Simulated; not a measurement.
## Worked sum: formation energy of the neutral Si_Al in AlN (wurtzite, P6₃mc)

We look at the formation energy of the neutral Si_Al in AlN (wurtzite, P6₃mc). Reaction: Si (diamond) + 48 AlN (wurtzite) → cell A + Al (fcc).

A: a supercell of 96 sites of AlN (wurtzite, P6₃mc) with Si on an Al site (4 N at 1.79 Å); partly filled levels with PBE (Si is a donor here, and its extra electron enters the conduction band); an odd number of electrons; spin state with PBE: no moments.

The program with PAW potentials; structures come from PBE relaxations, nuclei static, no net charge. The program runs with its PAW set soft_1. Other levels take these structures. The lattices are those relaxed with PBE, so at other levels the solids can be strained, which adds to the spread. Larger cells are relaxed from a start prepared with the learned potential CHGNet, on a coarser mesh till forces fall under 0.03 eV/Å, which some starts already meet. A dispersion term (D3(BJ), or D4 for r2SCAN) was computed beside these levels and is taken off wherever the name lacks it. Space groups of crystals are read within 0.01 Å. Mesh and cell size may move defect energies by 0.1 eV or more. Here the extra electron fills the conduction band well above its edge, as the cell is small; no correction is made for this, so the formation energy is too high for a dilute donor. The value holds for the reservoirs listed; other chemical potentials shift it.

Total energies of the cells in eV, at zero smearing width. They compare only within one column; the weights balance every element.

| cell | atoms | weight | r2SCAN | r2SCAN+D4 |
|---|---|---|---|---|
| A: AlN:Si_Al | 96 | +1 | -44661.97799 | -44672.84412 |
| Al (fcc) | 1 | +1 | -540.40807 | -540.52651 |
| Si (diamond) | 2 | −1/2 | -1278.12992 | -1278.36392 |
| AlN (wurtzite) | 96 | −1 | -44567.00586 | -44577.85920 |

r2SCAN: (-44661.97799) + (-540.40807) − 1/2 × (-1278.12992) − (-44567.00586) = 3.685 eV.

r2SCAN+D4: (-44672.84412) + (-540.52651) − 1/2 × (-1278.36392) − (-44577.85920) = 3.671 eV.

What follows from the r2SCAN value: The value above is the Al-rich limit, with Al (fcc) as reservoir. The host forms with -1.63 eV/atom at this level, so before it gives way to its other element Δμ(Al) can go down to -1.63 × 2 = -3.26 eV (with Si present, Si₃N₄ forms before that and narrows the range). The defect releases 1 Al, so the Al-poor limit would be 3.68 + 1 × (-3.26) = 0.42 eV if Si stayed elemental. As it turns to Si₃N₄ under these conditions, the true limit lies higher.

With the reservoirs of the reaction as written, and without entropy terms or charged states, the share of sites that hold the defect in equilibrium is exp(−3.68 eV/k_BT) = 2.8×10^-19 at 1000 K.
